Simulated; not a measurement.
**Migration barriers: interstitial H in 4H silicon carbide strained by -1.5 % along x and y, z held, charge state +1**

Defect: interstitial H in 4H silicon carbide strained by -1.5 % along x and y, z held, charge state +1. All values below come from PBE, PAW (plane waves to 420 eV).

Cell of 72 host sites held at the strained lattice (strain from the relaxed PBE one, atoms relaxed); a 2×2×2 k-point mesh shifted by half a step along c; Fermi-Dirac width 0.01 eV, spin-restricted; finite-size errors left in. Energies are static. The charge state is imposed; whether it is stable for some Fermi level was not computed. Sites that were not tried may lie lower.

```csv
Route,Start site over the lowest site run (eV),Hop (Å),Forward barrier (eV),Backward barrier (eV),Neighbours at the start,Neighbours at the saddle,Saddle order
one H atom jumps by itself,0.00,1.72,0.13,0.13,"C at 1.12, C at 2.08; Si at 1.82, Si at 2.02, Si at 2.08 Å","C at 1.11; Si at 1.71, Si at 1.79 Å","not checked, on a symmetry element"
one H atom jumps by itself,0.00,1.89,0.23,0.13,"C at 1.12, C at 2.13, C at 2.20; Si at 1.91, Si at 1.97, Si at 2.04 Å",C at 1.11; 2 Si at 1.71 Å,"not checked, on a symmetry element"
one H atom jumps by itself,0.00,1.24,0.50,0.50,"C at 1.12, C at 2.08; Si at 1.82, Si at 2.02, Si at 2.08 Å",2 C at 1.48; Si at 1.65 Å,"not checked, on a symmetry element"
```

Paths come from climbing-image nudged elastic band runs. Of the routes that converged and passed our checks, the lowest saddle point lies 0.13 eV above the lowest of the sites run (one H atom jumps by itself); other sites, such as split forms, and other routes may lie lower. A band can be held on a symmetry element, so unchecked saddle points there may be too high. A further band (one H atom jumps by itself, 2.87 Å) gave 0.67 eV forward on its own sampling, 0.67 eV above the lowest site run, but a shoulder points to a second hump between its images, so it is not taken as a result.
